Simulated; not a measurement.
Starting geometry of a relaxation of a model of amorphous Si₂₀P₂O₄₅, as a machine-learned potential (CHGNet) left it. It is a model cell: composition and starting density were chosen by hand, and all elements were melted together.

```yaml
crystal:
  lattice:
    - [10.11636, 0.00000, 0.00000]
    - [0.00000, 10.11636, 0.00000]
    - [0.00000, 0.00000, 10.11636]
  atoms:
    - { symbol: Si, position: [0.89962, 0.48757, 0.21083] }
    - { symbol: Si, position: [0.32773, 0.92575, 0.33413] }
    - { symbol: Si, position: [0.91561, 0.90212, 0.56225] }
    - { symbol: Si, position: [0.67653, 0.28011, 0.17913] }
    - { symbol: Si, position: [0.84347, 0.57500, 0.92593] }
    - { symbol: Si, position: [0.21441, 0.86239, 0.04702] }
    - { symbol: Si, position: [0.30680, 0.32182, 0.54245] }
    - { symbol: Si, position: [0.56779, 0.82691, 0.16966] }
    - { symbol: Si, position: [0.13475, 0.05971, 0.55383] }
    - { symbol: Si, position: [0.91327, 0.85588, 0.01416] }
    - { symbol: Si, position: [0.64072, 0.98001, 0.67131] }
    - { symbol: Si, position: [0.27101, 0.04561, 0.80980] }
    - { symbol: Si, position: [0.14245, 0.71216, 0.62644] }
    - { symbol: Si, position: [0.40271, 0.86318, 0.61924] }
    - { symbol: Si, position: [0.82226, 0.76811, 0.29520] }
    - { symbol: Si, position: [0.22953, 0.34081, 0.82300] }
    - { symbol: Si, position: [0.68294, 0.04139, 0.97019] }
    - { symbol: Si, position: [0.01050, 0.46716, 0.70614] }
    - { symbol: Si, position: [0.10316, 0.50377, 0.43484] }
    - { symbol: Si, position: [0.52121, 0.14910, 0.42151] }
    - { symbol: P, position: [0.29764, 0.55504, 0.03784] }
    - { symbol: P, position: [0.57639, 0.53737, 0.04563] }
    - { symbol: O, position: [0.37761, 0.01118, 0.69085] }
    - { symbol: O, position: [0.07342, 0.33758, 0.77935] }
    - { symbol: O, position: [0.13339, 0.65853, 0.47273] }
    - { symbol: O, position: [0.45165, 0.27563, 0.49375] }
    - { symbol: O, position: [0.24686, 0.43404, 0.44569] }
    - { symbol: O, position: [0.67334, 0.18382, 0.05002] }
    - { symbol: O, position: [0.67751, 0.83741, 0.28517] }
    - { symbol: O, position: [0.29712, 0.94879, 0.93685] }
    - { symbol: O, position: [0.21289, 0.91483, 0.19964] }
    - { symbol: O, position: [0.11363, 0.58958, 0.72797] }
    - { symbol: O, position: [0.20191, 0.96229, 0.44459] }
    - { symbol: O, position: [0.25855, 0.70167, 0.01193] }
    - { symbol: O, position: [0.19617, 0.20613, 0.53571] }
    - { symbol: O, position: [0.97638, 0.04656, 0.52256] }
    - { symbol: O, position: [0.06743, 0.86781, 0.98188] }
    - { symbol: O, position: [0.84627, 0.73480, 0.92752] }
    - { symbol: O, position: [0.83676, 0.99215, 0.97682] }
    - { symbol: O, position: [0.60290, 0.06969, 0.53895] }
    - { symbol: O, position: [0.42248, 0.83114, 0.22376] }
    - { symbol: O, position: [0.28695, 0.76455, 0.67472] }
    - { symbol: O, position: [0.63519, 0.05791, 0.81651] }
    - { symbol: O, position: [0.59355, 0.66771, 0.11830] }
    - { symbol: O, position: [0.13810, 0.03431, 0.71798] }
    - { symbol: O, position: [0.40783, 0.84650, 0.46083] }
    - { symbol: O, position: [0.41374, 0.06841, 0.33322] }
    - { symbol: O, position: [0.81893, 0.34736, 0.21166] }
    - { symbol: O, position: [0.44702, 0.54269, 0.96383] }
    - { symbol: O, position: [0.27880, 0.19615, 0.87347] }
    - { symbol: O, position: [0.02150, 0.81503, 0.64695] }
    - { symbol: O, position: [0.03773, 0.47702, 0.29023] }
    - { symbol: O, position: [0.58083, 0.41491, 0.13728] }
    - { symbol: O, position: [0.59574, 0.92817, 0.04742] }
    - { symbol: O, position: [0.87531, 0.50698, 0.78490] }
    - { symbol: O, position: [0.68558, 0.52416, 0.94047] }
    - { symbol: O, position: [0.88305, 0.81234, 0.43360] }
    - { symbol: O, position: [0.62487, 0.21129, 0.31207] }
    - { symbol: O, position: [0.81310, 0.60611, 0.28015] }
    - { symbol: O, position: [0.79038, 0.92756, 0.65599] }
    - { symbol: O, position: [0.99469, 0.44705, 0.54639] }
    - { symbol: O, position: [0.55341, 0.84164, 0.67545] }
    - { symbol: O, position: [0.90710, 0.82310, 0.17105] }
    - { symbol: O, position: [0.22748, 0.45687, 0.94064] }
    - { symbol: O, position: [0.32080, 0.37941, 0.69515] }
    - { symbol: O, position: [0.92538, 0.51903, 0.05288] }
    - { symbol: O, position: [0.30714, 0.51399, 0.17563] }
```

Computed with PBE, scalar-relativistic without spin-orbit coupling (plane waves to 420 eV, PAW). Sampling: the zone centre alone; Fermi-Dirac width 0.02 eV; no spin polarisation. The cell is held.

Cut-offs for bonds: Si-Si 2.60 Å, Si-P 2.55 Å, Si-O 1.94 Å, P-P 2.50 Å, P-O 2.08 Å, O-O 1.58 Å. Two cations that share two anions don't count as bonded, nor two that share one unless they lie closer than Si-Si 2.38 Å, Si-P 2.33 Å, P-P 2.29 Å.

What does the relaxation do?

The energy falls by 1 meV/atom in 7 steps, and the largest force component goes from 0.50 to 0.020 eV/Å. The run converged. Stress components of up to 3.7 GPa stay. Mean coordination at one set of cut-offs (metal atoms count anions alone where O, N, F or Cl are present): Si 4.05 to 4.05, P 4.00 to 4.00, O 1.98 to 1.98. A later run seeded with moments lost them.

Which 12 atoms move most, and how (Å, apart from the cell's own change and a common shift)?


```
atom     dx     dy     dz
----  -----  -----  -----
O35   -0.06   0.06  -0.08
O56    0.03  -0.06   0.04
O47    0.06  -0.05  -0.02
O57   -0.05  -0.02   0.05
O45    0.01   0.06  -0.04
O27    0.02   0.06  -0.01
O66    0.04   0.04   0.02
Si9   -0.01   0.04  -0.05
O41   -0.02  -0.04  -0.04
O60    0.00   0.04   0.04
O26   -0.03  -0.02  -0.04
O44    0.04  -0.02   0.03
```
